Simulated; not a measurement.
## Cost and accuracy: interaction energy of the frozen layers of InS on InS (facing atoms over hollows or bridges; InS a predicted or substrate-bound sheet, here free), by plane-wave cutoff

Single points on one relaxed geometry. Cost is the processor time of all runs that the value needs, as a ratio to the cheapest row; the runs were made on one class of machine, shared with other work, so the ratios are rough and given to one figure. The usual setting is 420 eV.

Level: PBE+D3(BJ), plane waves and PAW. Scalar-relativistic, without spin–orbit coupling.

Settings tried: 260 eV; 320 eV; 370 eV; 420 eV; 520 eV; 650 eV. The reference row is 650 eV, with -17.99 meV/Å².

Task: Estimate the value and relative cost of each setting, and say which suffices for 0.20 meV/Å².

Result: 
```tsv
setting	relative cost	interaction energy of the frozen layers (meV/Å²)
260 eV	1	-18.59
320 eV	1	-18.02
370 eV	2	-17.99
420 eV	2	-17.99
520 eV	3	-17.99
650 eV	3	-17.99
```

Every row stays within 0.20 meV/Å² of the reference from 320 eV on (miss -0.03 meV/Å²), at a relative cost of 1 against 3.
